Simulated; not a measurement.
The reference is GaCuSe2 in the chalcopyrite structure (space group I-42d, No. 122; a = 5.672 Å, c = 11.263 Å).

(Cell as relaxed with PBE.)

Levels (PAW, earlier PAW set): PBE (420 eV, scalar-relativistic without spin-orbit coupling); r2SCAN (500 eV, without spin-orbit coupling).

Each level relaxes its own structure.

```
base                      PBE    r2SCAN
-------------------  --------  --------
volume per atom      22.65 Å³  21.81 Å³
lattice parameter a   5.672 Å   5.608 Å
band gap                 zero   0.57 eV
```

Perturbation: cell and atoms relaxed at a pressure of 45 GPa.

```json
[
 {"quantity": "lattice parameter a", "PBE": "6.535 Å", "r2SCAN": "5.071 Å"},
 {"quantity": "band gap", "PBE": "zero", "r2SCAN": "1.46 eV"},
 {"quantity": "c/a ratio", "PBE": "0.785", "r2SCAN": "1.962"}
]
```

PBE's lattice parameter a lies 1.4648 Å above r2SCAN's (28.9 %); they disagree on the band gap; PBE's c/a ratio lies 1.177 below r2SCAN's. Under PBE the relaxation collapsed into a denser structure in which Cu and Ga each have four Se neighbours and two close neighbours of the other metal along c, while under r2SCAN it stayed in the four-coordinated chalcopyrite form. The differences are therefore mainly between two structures, and don't show how the levels differ on one structure or which structure each favours. Neither level is exact; r2SCAN is the comparison here, not a measurement.

The mesh was chosen for an insulator and is coarse for the gapless case. At 45 GPa PBE's axis ratio lies over 15 % from its base's, so its cell is far from its starting form; r2SCAN's axis ratio hardly changes. Load acts through the strain it causes; cell and atoms are relaxed under it. No phonon test of stability was made. No other phases were tried under pressure. All final runs are without spin polarisation. The zero or small gap of GaCuSe2 can change with the level of theory.
